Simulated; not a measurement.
Sb: thickness series

Start from Sb in the A7 type structure (space group R-3m, No. 166; a = 4.3213 Å, c = 11.0396 Å (hexagonal axes)).

Free-standing slabs (2 atom(s) a layer) with the normal along the hexagonal a axis and 15 Å of vacuum; in-plane cell relaxed. The cut runs across the A7 bilayers, so a layer here is a flat plane of atoms and not a buckled antimonene sheet. The slabs rebuilt on relaxing, with each plane held flat by symmetry.

Computed with PBE-D3(BJ) (PAW; 420 eV plane waves; scalar-relativistic without spin-orbit coupling).

Notes on the quantities. excess energy per area of both faces: slab less bulk energy over the relaxed cell's area; for such thin, rebuilt slabs it isn't twice the surface energy of bulk Sb; uncertain by up to 0.04 J/m². in-plane lattice parameter a: for the base, the edge of the rhombohedral cell, which lies in the slab's plane.

```tsv
change	excess energy per area of both faces	in-plane lattice parameter a	shortest interatomic distance	band gap
base	–	4.446 Å	2.932 Å	zero
1 layer	1.53 J/m²	2.946 Å	2.931 Å	zero
2 layers	[?]	[?]	[?]	[?]
3 layers	1.40 J/m²	4.083 Å	2.767 Å	zero
```

### Question
What belongs in the blanks?

### Answer

- 2 layers, excess energy per area of both faces: 0.83 J/m²
- 2 layers, in-plane lattice parameter a: 4.036 Å
- 2 layers, shortest interatomic distance: 2.851 Å
- 2 layers, band gap: 0.81 eV

The excess energy carries the mismatch between the slab's and the bulk's meshes. Spin-orbit coupling, missing from the scalar runs, can matter with Sb. Stability against distortions was not tested.
